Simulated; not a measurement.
## Step by step: formation energy of CrCuO2 (R-3m) from the elements

We look at the formation energy of CrCuO2 (R-3m) from the elements. Reaction: Cr (bcc) + Cu (fcc) + O2 (gas) → CrCuO2 (R-3m). The sign is products less reactants. The value is per atom of the solid.

CrCuO2 (R-3m), 4 atoms in the cell; this is a cell whose start was taken from, or built on, an entry of a structure database, and that this text hasn't matched to a measured one; spin state with PBE: net moment 3.0 μB a cell. Conventional cell: a = 3.0127 Å, b = 3.0127 Å, c = 17.1155 Å, α = 90.00°, β = 90.00°, γ = 120.00°.

Cr (bcc, Im-3m), 2 atoms in the cell; spin state with PBE: moments up on 1 and down on 1 atoms, net moment 0.0 μB a cell.

Setting: static, neutral cells (PAW) whose structures rest at the PBE level. The program runs with its PAW set soft_1. Other levels take these structures. The lattices are those relaxed with PBE, so at other levels the solids can be strained, which adds to the spread. A dispersion term (D3(BJ), or D4 for r2SCAN) was computed beside these levels and is taken off wherever the name lacks it. Space groups of crystals are read within 0.01 Å. The d electrons get no Hubbard U. No search over spin orders was made beyond those shown. Where moments are parallel, another order may lie lower.

Total energies of the cells in eV, at zero smearing width. They compare only within one column; the weights balance every element.

| cell | atoms | weight | PBE | PBE+D3(BJ) |
|---|---|---|---|---|
| CrCuO2 (R-3m) | 4 | +2 | -11138.53668 | -11139.50138 |
| Cr (bcc) | 2 | −1 | -6755.50161 | -6756.47488 |
| Cu (fcc) | 1 | −2 | -6625.18400 | -6625.76003 |
| O2 (gas) | 2 | −2 | -1129.95062 | -1129.95795 |

PBE: 2 × (-11138.53668) − (-6755.50161) − 2 × (-6625.18400) − 2 × (-1129.95062) = -11.303 eV; dividing by 8 atoms gives -1.41 eV/atom.

PBE+D3(BJ): 2 × (-11139.50138) − (-6756.47488) − 2 × (-6625.76003) − 2 × (-1129.95795) = -11.092 eV; dividing by 8 atoms gives -1.39 eV/atom.

What follows from the PBE value: A formula unit of CrCuO2 has 4 atoms, so it forms with -1.4128 × 4 = -5.651 eV, or -545.2 kJ/mol at 96.485 kJ/mol per eV.
